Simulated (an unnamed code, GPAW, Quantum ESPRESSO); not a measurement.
# Si2W (P1, 3 atoms in the cell) computed with different codes at matched settings

Self-consistent single point.

```
CELL_PARAMETERS angstrom
     -1.60736     1.60736     3.90103
      1.60736    -1.60736     3.90103
      1.60736     1.60736    -3.90103
ATOMIC_POSITIONS crystal
  Si 0.33363 0.33916 0.00222
  Si 0.66594 0.66311 0.99620
  W  0.00044 0.99773 0.00159
```

Shared settings, as the unnamed code writes them: kpoints.mp_grid.grid = 4 4 6; scf.occupations.method = fermi_dirac; scf.occupations.width = 0.0073 Ry. Potentials and cutoffs stand in the table.

```tsv
code	model	pressure (GPa)	largest force (eV/Å)	cutoff
Quantum ESPRESSO	PBE, GBRV 1.5 ultrasoft (PBE) pseudopotentials	2.81	0.333	40 Ry
unnamed code	PBE, PAW files	4.24	0.332	30.9 Ry
GPAW	PBE, GPAW PAW datasets PBE (gpaw-data 1.0.1)	4.98	0.334	600 eV
```

Size of the force on each atom (eV/Å): Sizes of forces hide their directions.

```json
[
 {"code": "Quantum ESPRESSO", "Si1": "0.274", "Si2": "0.158", "W3": "0.333"},
 {"code": "unnamed code", "Si1": "0.270", "Si2": "0.153", "W3": "0.332"},
 {"code": "GPAW", "Si1": "0.281", "Si2": "0.150", "W3": "0.334"}
]
```

On the unnamed code's run: spin-orbit coupling is off. Spin polarisation is off.

The spread over the programs that give each value: pressure within 2.17 GPa; largest force within 0.002 eV/Å.

The unnamed code's pressure is given at a fixed set of plane waves, as the other plane-wave codes print theirs; with its correction for the finite basis it is 4.28 GPa. In the pressure, Quantum ESPRESSO (by 1.43) lies more than 1 GPa from the median of the plane-wave programs.

On the base mesh (7 7 9) the same programs gave: the unnamed code pressure 4.18 GPa; Quantum ESPRESSO pressure 2.75 GPa; GPAW pressure 4.90 GPa. The forces on the Si atoms are not converged at 4 4 6: going to the base mesh changes them by more than the codes differ here. Quantum ESPRESSO also expanded the 4 4 6 mesh to 128 k-points by the lattice's symmetry, so its sampling is not quite that of the other two.

The starting cell comes from a database of computed structures (which also holds hypothetical and non-ambient phases and stackings), without a prior relaxation at this level. Its atoms were displaced at random from the sites of space group no. 139.

Left out of this page: CP2K (on another mesh); Elk (not drawn, or without a comparable value).

Keys are those of the unnamed code.
